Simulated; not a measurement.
The parent structure is BP in the zinc blende structure (space group F-43m, No. 216; a = 4.548 Å). Axes: x, y, z lie along the cube axes.

The values are results of PBE (plane waves to 420 eV, PAW, no SOC), not measurements.

It is then changed as follows: tensor shear ε_xy = +1.14 % (engineering shear γ = 0.0228), atoms relaxed at fixed cell.

Predict the new stress and energy relative to the base.

The stress (xx, yy, zz, yz, xz, xy; compression positive) is (0.10, 0.10, 0.00, 0.00, 0.00, -4.21) GPa; the energy goes up by 3.5 meV/atom.

The cells carry an imposed strain or load. Stability against distortions was not tested.

The program is an electronic-structure code.
